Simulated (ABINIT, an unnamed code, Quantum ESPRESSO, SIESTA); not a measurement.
HfN (Fm-3m, 2 atoms in the cell) computed with different codes at matched settings

Self-consistent single point.

```
HfN
1.0
    0.00000     2.26000     2.26000
    2.26000     0.00000     2.26000
    2.26000     2.26000     0.00000
Hf N
1 1
Direct
  0.00000   0.00000   0.00000
  0.50000   0.50000   0.50000
```

Shared settings, as the unnamed code writes them: kpoints.mp_grid.grid = 6 6 6; scf.occupations.method = gaussian; scf.occupations.width = 0.272 eV. Potentials and cutoffs stand in the table.

```json
[
 {"code": "unnamed code", "model": "PBE, default PAW files", "pressure (GPa)": "4.41", "cutoff": "420 eV"},
 {"code": "Quantum ESPRESSO", "model": "PBE, SSSP 1.1.2 efficiency (PBE) pseudopotentials", "pressure (GPa)": "4.05", "cutoff": "60 Ry"},
 {"code": "ABINIT", "model": "PBE, norm-conserving pseudopotentials (PseudoDojo nc-sr-05 PBE standard)", "pressure (GPa)": "4.22", "cutoff": "42 Ha"},
 {"code": "SIESTA", "model": "GGA PBE, numerical atomic orbitals DZP, PseudoDojo PBE standard norm-conserving potentials (rewritten from UPF to PSML)", "pressure (GPa)": "6.74", "cutoff": "grid 400 Ry"}
]
```

On the unnamed code's run: spin-orbit coupling is off.

The spread over the programs that give each value: pressure within 2.69 GPa.

SIESTA uses small atom-centred bases, whose incompleteness enters pressures, forces and empty levels differently from a plane-wave cutoff. The unnamed code's pressure is given at a fixed set of plane waves, as the other plane-wave codes print theirs; with its correction for the finite basis it is 4.90 GPa (the shift of 0.49 GPa shows how far the cutoff is from converged). In the pressure, SIESTA (by 2.52) lies more than 1 GPa from the median of the plane-wave programs.

On the base mesh (10 10 10) the same programs gave: the unnamed code pressure 4.66 GPa; Quantum ESPRESSO pressure 4.33 GPa; ABINIT pressure 4.52 GPa; SIESTA pressure 7.02 GPa.

The starting cell has typed, rounded lattice constants, without a prior relaxation at this level.

Left out of this page: GPAW, Elk and FLEUR (not drawn, or without a comparable value); CP2K (on another mesh).

Keys are those of the unnamed code.
